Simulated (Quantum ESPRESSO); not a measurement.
Worked example: self-consistent single point of Ba3AlAs3 (Cmce, 28 atoms in the cell) in Quantum ESPRESSO

Method of the run: LDA (PZ), GBRV 1.5 ultrasoft (LDA) pseudopotentials (plane waves; Quantum ESPRESSO).

This input was run:

```fortran
&control
    calculation = 'scf'
    prefix = 'Ba3AlAs3'
    outdir = './tmp/'
    pseudo_dir = './'
    tprnfor = .true.
    tstress = .true.
/
&system
    ibrav = 0
    celldm(1) = 20.0303459290
    nat = 28
    ntyp = 3
    ecutwfc = 40
    ecutrho = 200
    occupations = 'fixed'
    nbnd = 100
/
&electrons
    conv_thr = 1.0d-10
/
ATOMIC_SPECIES
Ba   137.3270  ba_lda_v1.uspp.F.UPF
Al    26.9815  al_lda_v1.uspp.F.UPF
As    74.9216  as_lda_v1.uspp.F.UPF
ATOMIC_POSITIONS alat
Ba    0.9450052408   -0.2169684106    0.4388311048
Ba    0.9450052408    0.2169684106    0.8265776578
Ba    0.9450052408   -0.1100867757    1.0715354861
Ba    0.9450052408    0.1100867757    0.1938732765
Ba    0.6124956968   -0.1227045648    0.1645664096
Ba    1.2775147848    0.1227045648    1.1008423530
Ba    1.2775147848   -0.2043506215    0.7972707909
Ba    0.6124956968    0.2043506215    0.4681379717
Ba    0.6124956968    0.1227045648    1.1008423530
Ba    1.2775147848   -0.1227045648    0.1645664096
Ba    1.2775147848    0.2043506215    0.4681379717
Ba    0.6124956968   -0.2043506215    0.7972707909
Al    1.7338200154    0.0000000000    0.0000000000
Al    0.1561904662    0.0000000000    0.0000000000
Al    1.1011957070    0.0000000000    0.6327043813
Al    0.7888147746    0.0000000000    0.6327043813
As    0.9450052408   -0.1953369805    0.1205681469
As    0.9450052408    0.1953369805    1.1448406157
As    0.9450052408   -0.1317182057    0.7532725282
As    0.9450052408    0.1317182057    0.5121362344
As    1.2399602766    0.2024275370    0.1483185611
As    0.6500502050   -0.2024275370    1.1170902015
As    0.6500502050    0.1246276493    0.7810229424
As    1.2399602766   -0.1246276493    0.4843858202
As    1.2399602766   -0.2024275370    1.1170902015
As    0.6500502050    0.2024275370    0.1483185611
As    0.6500502050   -0.1246276493    0.4843858202
As    1.2399602766    0.1246276493    0.7810229424
K_POINTS automatic
2 2 1  0 0 0
CELL_PARAMETERS alat
   0.9450052408    -0.3270551863     0.0000000000
   0.9450052408     0.3270551863     0.0000000000
   0.0000000000     0.0000000000     1.2654087626
```

Output (repeated stretches shortened):

```
     Message from routine setup:
     using ibrav=0 with symmetry is DISCOURAGED, use correct ibrav instead
     G-vector sticks info
     --------------------
     sticks:   dense  smooth     PW     G-vecs:    dense   smooth      PW
     Sum        3961    3159    847               300403   214745   30175

     bravais-lattice index     =            0
     lattice parameter (alat)  =      20.0303  a.u.
     unit-cell volume          =    6286.1022 (a.u.)^3
     number of atoms/cell      =           28
     number of atomic types    =            3
     number of electrons       =       192.00
     number of Kohn-Sham states=          100
     kinetic-energy cutoff     =      40.0000  Ry
     charge density cutoff     =     200.0000  Ry
     scf convergence threshold =      1.0E-10
     mixing beta               =       0.7000
     number of iterations used =            8  plain     mixing
     Exchange-correlation= SLA  PZ   NOGX NOGC
                           (   1   1   0   0   0   0   0)

     crystal axes: (cart. coord. in units of alat)
               a(1) = (   0.945005  -0.327055   0.000000 )
               a(2) = (   0.945005   0.327055   0.000000 )
               a(3) = (   0.000000   0.000000   1.265409 )

     reciprocal axes: (cart. coord. in units 2 pi/alat)
               b(1) = (  0.529098 -1.528794  0.000000 )
               b(2) = (  0.529098  1.528794 -0.000000 )
               b(3) = ( -0.000000  0.000000  0.790258 )

     ./ba_lda_v1.uspp.F.UPF
     Pseudo is Ultrasoft + core correction, Zval = 10.0
     Using radial grid of  907 points,  7 beta functions with:
     Q(r) pseudized with  6 coefficients,  rinner =    1.700   1.700   1.700
                                                       1.700   1.700   1.700
                                                       1.700

     ./al_lda_v1.uspp.F.UPF
     Pseudo is Ultrasoft + core correction, Zval =  3.0
   [... lines left out ...]
         4        Ba     tau(   4) = (   0.9450052   0.1100868   0.1938733  )
         5        Ba     tau(   5) = (   0.6124957  -0.1227046   0.1645664  )
         6        Ba     tau(   6) = (   1.2775148   0.1227046   1.1008424  )
   [... 17 lines left out ...]
        24        As     tau(  24) = (   1.2399603  -0.1246276   0.4843858  )
        25        As     tau(  25) = (   1.2399603  -0.2024275   1.1170902  )
        26        As     tau(  26) = (   0.6500502   0.2024275   0.1483186  )
        27        As     tau(  27) = (   0.6500502  -0.1246276   0.4843858  )
        28        As     tau(  28) = (   1.2399603   0.1246276   0.7810229  )

     number of k points=     3
                       cart. coord. in units 2pi/alat
        k(    1) = (   0.0000000   0.0000000   0.0000000), wk =   0.5000000
        k(    2) = (  -0.2645488  -0.7643970   0.0000000), wk =   1.0000000
        k(    3) = (  -0.5290976   0.0000000   0.0000000), wk =   0.5000000

     Dense  grid:   300403 G-vectors     FFT dimensions: (  96,  96, 120)

     Smooth grid:   214745 G-vectors     FFT dimensions: (  90,  90, 108)

     Initial potential from superposition of free atoms

     starting charge     191.8362, renormalised to     192.0000

     negative rho (up, down):  1.179E+00 0.000E+00
     Self-consistent Calculation

     iteration #  1     ecut=    40.00 Ry     beta= 0.70
     Davidson diagonalization with overlap
     ethr =  1.00E-02,  avg # of iterations =  2.0

     Threshold (ethr) on eigenvalues was too large:
     Diagonalizing with lowered threshold

     Davidson diagonalization with overlap
     ethr =  7.38E-04,  avg # of iterations =  2.0

     negative rho (up, down):  1.120E+00 0.000E+00

     total energy              =   -1350.04032217 Ry
     estimated scf accuracy    <       1.41645678 Ry

     iteration #  2     ecut=    40.00 Ry     beta= 0.70
     Davidson diagonalization with overlap
     ethr =  7.38E-04,  avg # of iterations =  4.7

     negative rho (up, down):  1.105E+00 0.000E+00

     total energy              =   -1350.24895772 Ry
     estimated scf accuracy    <       1.23419878 Ry

     iteration #  3     ecut=    40.00 Ry     beta= 0.70
     Davidson diagonalization with overlap
     ethr =  6.43E-04,  avg # of iterations =  3.0

     negative rho (up, down):  1.098E+00 0.000E+00

     total energy              =   -1350.52271834 Ry
     estimated scf accuracy    <       0.14762277 Ry

   [... 11 blocks of this kind left out ...]

     iteration # 15     ecut=    40.00 Ry     beta= 0.70
     Davidson diagonalization with overlap
     ethr =  6.59E-13,  avg # of iterations =  2.0

     negative rho (up, down):  1.087E+00 0.000E+00

     total energy              =   -1350.56188286 Ry
     estimated scf accuracy    <          5.8E-10 Ry

     iteration # 16     ecut=    40.00 Ry     beta= 0.70
     Davidson diagonalization with overlap
     ethr =  3.01E-13,  avg # of iterations =  3.7

     negative rho (up, down):  1.087E+00 0.000E+00
     End of self-consistent calculation

          k = 0.0000 0.0000 0.0000 ( 26849 PWs)   bands (ev):

   -21.2932 -21.2781 -21.2755 -21.2692 -21.2670 -21.2631 -21.2607 -21.2606
   -21.1326 -21.1286 -21.1113 -21.1074  -6.7526  -6.7293  -6.7217  -6.6723
    -6.6584  -6.6321  -6.6286  -6.6275  -6.6273  -6.5918  -6.5774  -6.5676
    -6.5440  -6.5385  -6.4835  -6.4831  -6.4722  -6.4634  -6.4586  -6.4313
    -6.4244  -6.3925  -6.3753  -6.3741  -6.3711  -6.3703  -6.3524  -6.3477
    -6.3169  -6.2991  -6.2942  -6.2892  -6.2565  -6.2545  -6.2473  -6.2343
    -4.1636  -3.8374  -3.2543  -3.1586  -3.0300  -3.0017  -2.8373  -2.7940
    -2.7791  -2.6995  -2.6737  -2.5369   1.7501   1.8499   2.1579   2.2144
     3.7405   3.7951   3.9543   4.0114   4.1359   4.2829   4.6051   4.6571
     4.7327   4.7580   4.8254   4.8363   4.9934   5.0133   5.0213   5.1097
     5.2243   5.2705   5.4819   5.5955   5.6473   5.6903   5.7413   5.9622
     6.0333   6.1034   6.1069   6.1335   6.2636   6.2725   6.3021   6.3208
     6.9532   7.4523   7.5079   7.5440

          k =-0.2645-0.7644 0.0000 ( 26872 PWs)   bands (ev):

   -21.2808 -21.2808 -21.2711 -21.2711 -21.2705 -21.2705 -21.2609 -21.2609
   -21.1217 -21.1217 -21.1183 -21.1183  -6.8593  -6.8593  -6.7653  -6.7653
    -6.7098  -6.7098  -6.6727  -6.6727  -6.6417  -6.6417  -6.5671  -6.5671
    -6.5502  -6.5502  -6.4707  -6.4707  -6.4487  -6.4487  -6.4471  -6.4471
    -6.4019  -6.4019  -6.3713  -6.3713  -6.3485  -6.3485  -6.3347  -6.3347
    -6.3041  -6.3041  -6.2579  -6.2579  -6.2505  -6.2505  -6.2336  -6.2336
    -3.8057  -3.8057  -3.0874  -3.0874  -2.8324  -2.8324  -2.7778  -2.7778
    -2.5958  -2.5958  -2.4971  -2.4971   1.7604   1.7604   2.0186   2.0186
     3.5604   3.5604   3.6271   3.6271   3.8563   3.8563   4.4851   4.4851
     4.5567   4.5567   4.6032   4.6032   4.8961   4.8961   5.0230   5.0230
     5.1006   5.1006   5.1925   5.1925   5.4229   5.4229   5.4554   5.4554
     5.5821   5.5821   5.9580   5.9580   6.0129   6.0129   6.0205   6.0205
     7.6951   7.6951   7.7703   7.7703

          k =-0.5291 0.0000 0.0000 ( 26848 PWs)   bands (ev):

   [... lines left out ...]
     highest occupied, lowest unoccupied level (ev):     6.3779    6.9532
!    total energy              =   -1350.56188286 Ry
   [... lines left out ...]

     negative rho (up, down):  1.087E+00 0.000E+00

     Forces acting on atoms (cartesian axes, Ry/au):

     atom    1 type  1   force =     0.00000000    0.00145223    0.00183832
     atom    2 type  1   force =     0.00000000   -0.00145223   -0.00183832
     atom    3 type  1   force =     0.00000000   -0.00145223    0.00183832
     atom    4 type  1   force =     0.00000000    0.00145223   -0.00183832
     atom    5 type  1   force =    -0.00273417   -0.00189093   -0.00018775
     atom    6 type  1   force =     0.00273417    0.00189093    0.00018775
   [... 17 lines left out ...]
     atom   24 type  3   force =    -0.00406349   -0.00208676    0.00106378
     atom   25 type  3   force =    -0.00406349    0.00208676    0.00106378
     atom   26 type  3   force =     0.00406349   -0.00208676   -0.00106378
     atom   27 type  3   force =     0.00406349   -0.00208676    0.00106378
     atom   28 type  3   force =    -0.00406349    0.00208676   -0.00106378

     Total force =     0.018620     Total SCF correction =     0.000010

     negative rho (up, down):  1.087E+00 0.000E+00
          total   stress  (Ry/bohr**3)                   (kbar)     P=      -26.64
  -0.00018534  -0.00000000   0.00000000          -27.26       -0.00        0.00
  -0.00000000  -0.00019144   0.00000000           -0.00      -28.16        0.00
   0.00000000   0.00000000  -0.00016651            0.00        0.00      -24.49

   JOB DONE.
```

The run converged in 16 iterations.

The starting cell comes from a database of computed structures (which also holds hypothetical and non-ambient phases and stackings), without a prior relaxation at this level.

Cost on one core of a shared machine: roughly 10 min.
